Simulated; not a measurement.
Consider SnS2 in the CdI2 type structure (space group P-3m1, No. 164; a = 3.626 Å, c = 5.573 Å; layered, stacked along the Cartesian z axis).

Now apply this change: a negative pressure, −1 GPa.

Levels (PAW): PBEsol-D3(BJ) (420 eV, no spin-orbit coupling); r2SCAN (500 eV, scalar-relativistic without spin-orbit coupling); HSE06 (420 eV, no spin-orbit coupling).

At the geometry relaxed with PBEsol-D3(BJ), these levels gave the following band gaps, in shuffled order: (a) 1.51 eV, (b) 2.05 eV, (c) 1.10 eV.

### Question
Match each gap to its level.

### Answer
(a) r2SCAN; (b) HSE06; (c) PBEsol-D3(BJ).

Single points use the geometry relaxed with PBEsol-D3(BJ). The hybrid gap comes from the SCF mesh plus the semilocal run's edge points and a few special points and is an upper bound. Load acts through the strain it causes; cell and atoms are relaxed under it. Stability against distortions was not tested.
